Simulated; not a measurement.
How the lattice constant a of CsCl-type PdAl (model structure) moves with the method

No measured value is used here.

```json
[
 {"level (code)": "LDA", "value (Å)": "3.017"},
 {"level (code)": "PBE", "value (Å)": "3.077"},
 {"level (code)": "PBEsol", "value (Å)": "3.043"},
 {"level (code)": "r²SCAN", "value (Å)": "[?]"}
]
```

Complete the blanks.


- r²SCAN, value (Å): 3.052

The crystal itself was run without spin with LDA, PBE, PBEsol, r²SCAN; a magnetic state was not tried in these runs. The program's density-functional and Hartree–Fock values are scalar-relativistic unless marked +SOC, with PAW data made under PBE.

A model structure was made by putting elements into a prototype or built by hand; it is no filed structure, need not be a known phase, and can be a saddle point held by its symmetry.
